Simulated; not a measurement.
The reference is AlN in the zinc blende structure (space group F-43m, No. 216).

```yaml
crystal:
  lattice:
    - [0.00000, 2.20127, 2.20127]
    - [2.20127, 0.00000, 2.20127]
    - [2.20127, 2.20127, 0.00000]
  atoms:
    - { symbol: N, position: [0.75000, 0.75000, 0.75000] }
    - { symbol: Al, position: [0.00000, 0.00000, 0.00000] }
```

Cartesian axes are those of the cell as printed.

All numbers come from PBE (PAW, scalar-relativistic without spin-orbit coupling), earlier PAW set.

Free-standing slabs (2 atom(s) a layer) normal to [110] with 15 Å of vacuum; in-plane cell held at bulk.

One change was made to it. Results:

```tsv
quantity	base	after
smallest direct gap	3.98 eV	2.67 eV
excess energy per area of both faces (slab less bulk energy over the cell's area: twice a surface energy)	–	4.40 J/m²
gap character	–	indirect, k = (0.364, -1/2, 0) in the run's primitive reciprocal basis → Γ
band gap	3.31 eV	2.45 eV
```

Problem. Which of these changes matches the shifts?
(A) 5 layers
(B) 4 layers
(C) 6 layers
(D) 2 layers
(E) 7 layers

Solution. B, 4 layers. For comparison, the band gap in the other runs: 2 layers gives 2.86 eV; 5 layers gives 2.28 eV; 7 layers gives 2.53 eV; 6 layers gives 2.57 eV.

The excess energy carries the mismatch between the slab's and the bulk's meshes. Whether these cells are dynamically stable was not tested. This is not the structure that AlN has at room temperature and ambient pressure. Labels are those of the standard path for the cell's own space group.
